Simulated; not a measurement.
The reference is ZnCu2SnS4 (space group I-4, No. 82; a = 5.3740 Å, c = 10.7543 Å).

Modification: a hydrostatic pressure of 3 GPa.

Levels (PAW, earlier PAW set): PBEsol (420 eV, no SOC); r2SCAN (500 eV, scalar-relativistic without spin-orbit coupling); HSE06 (420 eV, no spin-orbit coupling).

At the geometry relaxed with PBEsol, these levels gave the following band gaps, in shuffled order: (a) 1.35 eV, (b) 0.56 eV, (c) 0.20 eV.

Task: Match each gap to its level.

Result: (a) HSE06; (b) r2SCAN; (c) PBEsol.

Single points use the geometry relaxed with PBEsol. Load acts through the strain it causes; cell and atoms are relaxed under it. Whether these cells are dynamically stable was not tested. All final runs are without spin polarisation. A zero or small gap of ZnCu2SnS4 can be the functional's error rather than a property of the material.
